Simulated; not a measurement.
Defect: Ir vacancy in ZrIr3 (Pm-3m), neutral cell. These are PBE, PAW (plane waves to 420 eV) values and carry that method's errors.

Input file:

Input:
```yaml
crystal:
  lattice:
    - [7.95528616, 0.0, 0.0]
    - [0.0, 7.95528616, 0.0]
    - [0.0, 0.0, 7.95528616]
  atoms:
    - { symbol: Zr, position: [0.0044815, 0.003979, 0.0038284] }
    - { symbol: Zr, position: [-0.0013485, -0.0001915, 0.500608] }
    - { symbol: Zr, position: [0.0103956, 0.4999355, -0.0030178] }
    - { symbol: Zr, position: [-0.0013985, 0.499985, 0.5005489] }
    - { symbol: Zr, position: [0.4826017, 0.0032534, -0.0057954] }
    - { symbol: Zr, position: [0.4990677, -0.0000535, 0.5005316] }
    - { symbol: Zr, position: [0.4961172, 0.5004458, -0.0002131] }
    - { symbol: Zr, position: [0.4994826, 0.5000025, 0.5004688] }
    - { symbol: Ir, position: [0.249055, 0.2501633, 0.5005711] }
    - { symbol: Ir, position: [0.2488169, 0.750228, 0.0006167] }
    - { symbol: Ir, position: [0.2484461, 0.7499177, 0.4999776] }
    - { symbol: Ir, position: [0.7488926, 0.2501386, 0.0001192] }
    - { symbol: Ir, position: [0.7483562, 0.2496741, 0.5009425] }
    - { symbol: Ir, position: [0.7489644, 0.7495396, 0.0003384] }
    - { symbol: Ir, position: [0.7491594, 0.7502079, 0.500353] }
    - { symbol: Ir, position: [-0.002001, 0.2572361, 0.2605367] }
    - { symbol: Ir, position: [0.009781, 0.2564667, 0.7526954] }
    - { symbol: Ir, position: [-0.0018222, 0.7494362, 0.2490964] }
    - { symbol: Ir, position: [-0.0023155, 0.7496066, 0.7522785] }
    - { symbol: Ir, position: [0.5009618, 0.2438099, 0.2464054] }
    - { symbol: Ir, position: [0.4947084, 0.2438829, 0.7601853] }
    - { symbol: Ir, position: [0.4996198, 0.7498073, 0.2493243] }
    - { symbol: Ir, position: [0.4999617, 0.7497633, 0.7517846] }
    - { symbol: Ir, position: [0.2377426, 0.0012945, 0.2535767] }
    - { symbol: Ir, position: [0.254049, -0.00301, 0.7597147] }
    - { symbol: Ir, position: [0.2420345, 0.4949386, 0.2548703] }
    - { symbol: Ir, position: [0.2492738, 0.5097757, 0.7516916] }
    - { symbol: Ir, position: [0.7491778, -0.000832, 0.2490482] }
    - { symbol: Ir, position: [0.748772, -0.0007231, 0.752368] }
    - { symbol: Ir, position: [0.7491771, 0.5005443, 0.2490411] }
    - { symbol: Ir, position: [0.7491032, 0.5001986, 0.7516908] }
  symmetry: { detect: false }
basis:
  ecutwfc: 420
  ecutrho_ratio: 4
  xc_grid: 2
kpoints:
  mp_grid: { grid: [2, 2, 2], shift: [0.5, 0.5, 0.5] }
hamiltonian:
  xc: pbe
  dispersion: none
  pseudopotentials: { kind: paw }
scf:
  occupations: { method: fermi_dirac, width: 0.1 }
  n_extra_bands: 38
  lower_state_search: "off"
relax:
  f_tol: 0.025
  max_steps: 70
  adjacent_minimum: "off"
  escape_saddle: false
output:
  forces: true
```

Output (shortened: later set-up and iteration lines, positions, band rows cut):

```
Relaxation: its limit of steps is 70 (relax.max_steps)
WARN dft: RAYON_NUM_THREADS=4 ignored (pool sized by the plan → 4); use --threads N
Pseudopotentials: kind: paw
Pseudopotential: Zr, paw, valence charge 12
Pseudopotential: Ir, paw, valence charge 17
Functional definition: PBE
Crystal: 31 atoms, lattice volume = 503.463 Å³
Basis set: ecut = 420 eV, 9795 PW (Γ), exchange–correlation on 108×108×108 points (8 copies of the dense FFT grid, shifted against one another)
Bands: 282, of which v1, the nominal top of the filled ones, is band 244 counted from 1 (243 counted from 0)
Symmetry: 1 space group operations
k-points: 4 of 8 (time reversal used)
Initial density: superposition of atomic densities (neutral atoms: chi_scale 0, normalization atom), corrected by the library's trained network
Initial wavefunctions: pseudopotential atomic-orbital guess
Eigensolver: davidson
Functional: x = pbe(κ = 0.804, μ = 0.2195149727645171), c = pbe(β = 0.06672455060314922)
SCF iter   1: F=—  HF=-308003.109162 eV  |F-HF|=—  |Δ(HF+E_count)|=         —  Δρ=9.06e-3  dr2=4.58e-1  ethr=1.77e-3  ⟨swp⟩=5.0  Hψ=3505  notcnv=0
all-band conjugate gradients solve this SCF's bands
preconditioner: auto → Kerker (q_TF=auto, 2.713 Å⁻¹)
SCF iter   2: F=—  HF=-308003.075461 eV  |F-HF|=—  |Δ(HF+E_count)|=   3.37e-2  Δρ=4.48e-3  dr2=1.34e-1  ethr=9.39e-5  ⟨swp⟩=2.0  Hψ=1454  notcnv=0
SCF iter   3: F=—  HF=-308003.062520 eV  |F-HF|=—  |Δ(HF+E_count)|=   1.29e-2  Δρ=5.91e-4  dr2=4.65e-3  ethr=2.74e-5  ⟨swp⟩=2.0  Hψ=1313  notcnv=0
SCF iter   4: F=—  HF=-308003.064172 eV  |F-HF|=—  |Δ(HF+E_count)|=   1.65e-3  Δρ=1.40e-4  dr2=3.38e-4  ethr=9.54e-7  ⟨swp⟩=2.2  Hψ=1488  notcnv=0
SCF iter   5: F=—  HF=-308003.064156 eV  |F-HF|=—  |Δ(HF+E_count)|=   1.62e-5  Δρ=4.33e-5  dr2=2.03e-5  ethr=6.95e-8  ⟨swp⟩=2.0  Hψ=1505  notcnv=0
SCF iter   6: F=-308003.064155 eV  HF=-308003.064156 eV  |F-HF|=9.41e-7  |Δ(HF+E_count)|=   3.03e-7  Δρ=1.30e-5  dr2=2.43e-6  ethr=3.21e-9  ⟨swp⟩=3.8  Hψ=3023  notcnv=0
SCF 1 converged in 6 iterations: F = -308003.064155 eV  dr2 = 2.43e-6
relax step   1: F+E_penalty+E_count = -308003.06415520 eV  Δ(F+E_penalty+E_count) = +0.000e0 eV  max|allowed force component| = 1.552e0 eV/Å  Δτ_max = 0.0000 Å  (6 SCF iters, dr2 threshold 1.56e-5 eV, accepted)
density extrapolation: transplant  |δρ|_rms = 4.513e-2 e/Å³  SAD shift = 2.750e-1 e/Å³
SCF 2 converged in 6 iterations: F = -308003.293401 eV  dr2 = 1.46e-5
relax step   2: F+E_penalty+E_count = -308003.29340122 eV  Δ(F+E_penalty+E_count) = -2.292e-1 eV  max|allowed force component| = 8.976e-1 eV/Å  Δτ_max = 0.1960 Å  (6 SCF iters, dr2 threshold 1.00e-4 eV, accepted)
density extrapolation: transplant  |δρ|_rms = 4.498e-2 e/Å³  SAD shift = 1.233e-1 e/Å³
SCF 3 converged in 6 iterations: F = -308003.616370 eV  dr2 = 1.66e-6
relax step   3: F+E_penalty+E_count = -308003.61636953 eV  Δ(F+E_penalty+E_count) = -3.230e-1 eV  max|allowed force component| = 4.588e-2 eV/Å  Δτ_max = 0.0874 Å  (6 SCF iters, dr2 threshold 5.04e-5 eV, accepted)
density extrapolation: transplant  |δρ|_rms = 4.510e-2 e/Å³  SAD shift = 6.315e-3 e/Å³
SCF 4 converged in 6 iterations: F = -308003.617329 eV  dr2 = 4.66e-8
relax step   4: F+E_penalty+E_count = -308003.61732859 eV  Δ(F+E_penalty+E_count) = -9.591e-4 eV  max|allowed force component| = 1.589e-2 eV/Å  Δτ_max = 0.0051 Å  (6 SCF iters, accepted)
SCF converged after 6 iterations
Free energy (F): -308003.617329 eV
Harris-Foulkes:  -308003.617329 eV  (|F-HF|=1.70e-8)
Internal energy: -308002.758571 eV  (E = F + TS)
E sigma→0 (E₀):  -308003.187950 eV
Entropy (-TS):   -0.858757 eV (-27.702 meV/atom)
Fermi energy:    21.049978 eV
--- Per-component energies (eV) ---
  E_band       = -3440.652144
  E_kinetic    = 16998.665870
  E_local      = -34553.050951  (includes V_loc(G=0)·N_el)
  E_nonlocal   = 2306.672071
  E_hartree    = 13111.745508
  E_xc         = -7465.298616
  E_vxc        = -8440.704533  (∫ρ·V_xc dr)
  E_paw        = -235768.346255  (= ΣΔE_a)
  E_vpaw       = -5975.741481  (= ΣTr[D̂ρ^β])
  E_aug_tail   = 0.001614  (compensation charges beyond the density's cutoff)
  E_ewald      = -62633.147813
  E_smearing   = -0.858757  (= −TS)
  E_closure    = -0.000000  (closes the sum)
  Σ components = -308003.617329   (vs F -308003.617329, Δ=0.00e0)
  [band-id]    e_kinetic+e_local+e_nonlocal+2·e_hartree+e_vxc+e_vpaw+e_augmentation_tail = -3440.666393   (vs E_band -3440.652144, Δ=-1.42e-2)
--- Forces (eV/Å), atoms counted from 1 ---
  atom   1  Zr     0.01503127     0.01588725    -0.00039586
  atom   2  Zr    -0.00076930     0.00054341    -0.00091265
  atom   3  Zr     0.01516692    -0.01516993    -0.00036094
  atom   4  Zr     0.00013484    -0.00128144    -0.00071771
  atom   5  Zr    -0.01580280     0.01568663     0.00019875
  atom   6  Zr     0.00014253     0.00099477     0.00032298
  atom   7  Zr    -0.01511384    -0.01504247    -0.00003716
  atom   8  Zr     0.00034820    -0.00110067     0.00000748
  atom   9  Ir    -0.00016115    -0.00050702     0.00088177
  atom  10  Ir    -0.00030548     0.00046636    -0.00011870
  atom  11  Ir    -0.00122306    -0.00180930    -0.00100662
  atom  12  Ir    -0.00002837     0.00022011    -0.00022039
  atom  13  Ir     0.00083522     0.00186353     0.00133564
  atom  14  Ir    -0.00001379    -0.00013411    -0.00014980
  atom  15  Ir    -0.00015826    -0.00008435    -0.00070630
  atom  16  Ir     0.00420307    -0.00158574    -0.00228595
  atom  17  Ir     0.00473255    -0.00104199     0.00296230
  atom  18  Ir    -0.00013634    -0.00054681     0.00000486
  atom  19  Ir    -0.00088242     0.00011985    -0.00141924
  atom  20  Ir    -0.00549042    -0.00022285    -0.00319072
  atom  21  Ir    -0.00385494    -0.00070403     0.00402569
  atom  22  Ir     0.00058404    -0.00015974     0.00017481
  atom  23  Ir     0.00130493    -0.00040116    -0.00117543
  atom  24  Ir    -0.00041028     0.00624626    -0.00329855
  atom  25  Ir    -0.00008746     0.00335934     0.00410939
  atom  26  Ir     0.00168891    -0.00460226    -0.00157459
  atom  27  Ir     0.00025122    -0.00124386     0.00323363
  atom  28  Ir     0.00044927     0.00081625     0.00161924
  atom  29  Ir    -0.00028847    -0.00061362    -0.00181691
  atom  30  Ir     0.00019917    -0.00024686     0.00219453
  atom  31  Ir    -0.00036408     0.00030893    -0.00168874
  max |Σ_I F_I| component: 1.83e-5 eV/Å
--- Band table ---
  band table: none
--- Relaxed structure (4 steps of the walk, 4 accepted, 0 SCFs on fresh bases) ---
  F+E_penalty+E_count = -308003.61732859 eV   max|allowed force component| = 1.589e-2 eV/Å
```
